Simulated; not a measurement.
Band offset of SrTiO3/BaTiO3 (001) on BaTiO3 by the potential line-up, from a (001) superlattice of 4 unit cells of SrTiO3 and 4 of BaTiO3 (both in the cubic perovskite type), in-plane lattice that of BaTiO3 strained by +3 %; the cell holds Sr4O24Ti8Ba4 (BaTiO3 held in this type, which need not be the stable form; untilted and non-polar, as the cell's symmetry holds it, where a distortion can lie lower). Offsets are the edge of BaTiO3 less that of SrTiO3.

Levels used, each named beside its values: PBE (plane waves to 420 eV, PAW); r2SCAN (plane waves to 500 eV, PAW); HSE06 (plane waves to 420 eV, PAW). Geometries and values that name no level are of the first. No spin–orbit coupling; the runs are not spin-polarised; PBE gaps are too small against experiment. Its k-point mesh 6×6×1, Fermi–Dirac width 0.01 eV. HSE06 ran on meshes of its own (5×5×5); its edges and gaps are taken over the mesh and over extra points off it, mostly where PBE has its edges.

| quantity (eV) | SrTiO3 | BaTiO3 |
|---|---|---|
| valence edge over the bulk's mean potential (HSE06) | 4.130 | 3.269 |
| conduction edge over the same (HSE06) | 7.180 | 6.247 |

In the superlattice the mean electrostatic potential energy in BaTiO3 lies +0.805 eV against that in SrTiO3 (PBE).

Work out the offsets.

Valence: 3.269 − (4.130) + (+0.805) = -0.06 eV. Conduction: 6.247 − (7.180) + (+0.805) = -0.13 eV.
